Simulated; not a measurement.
Start from HfO2 in the CdI2 type structure (space group P-3m1, No. 164; a = 3.2085 Å, c = 4.5149 Å; a hypothetical phase, not in the database extracts checked; layered, stacked along the Cartesian z axis).

One thing is altered: a hydrostatic pressure of 18 GPa.

Levels (PAW): PBEsol-D3(BJ) (420 eV, without spin-orbit coupling); r2SCAN (500 eV, scalar-relativistic without spin-orbit coupling).

The geometry is relaxed with PBEsol-D3(BJ).

- PBEsol-D3(BJ) lowest conduction level above the VBM at special points: M 3.32 eV; K 3.43 eV; A 4.36 eV; Γ 4.82 eV
- PBEsol-D3(BJ) hole mass: 0.50 mₑ along c, 1.8 mₑ across (at Γ)
- PBEsol-D3(BJ) gap character: indirect, Γ → M

### Question
Predict the lowest conduction level above the VBM at special points, hole mass and gap character from r2SCAN.

### Answer
The lowest conduction level above the VBM at special points becomes M 3.87 eV; K 3.99 eV; A 4.95 eV; Γ 5.40 eV (PBEsol-D3(BJ): M 3.32 eV; K 3.43 eV; A 4.36 eV; Γ 4.82 eV); the hole mass goes from 0.50 mₑ along c, 1.8 mₑ across (at Γ) to 0.51 mₑ along c, 1.8 mₑ across (at Γ); the gap character remains indirect, Γ → M.

Single points use the geometry relaxed with PBEsol-D3(BJ). Their cutoffs differ, which shifts pressures a little. Spin-orbit coupling, missing from the scalar runs, can matter with Hf. Load acts through the strain it causes; cell and atoms are relaxed under it. Effective masses come from finite differences of ±0.01 Å⁻¹. Whether these cells are dynamically stable was not tested. No other phases were tried under pressure.
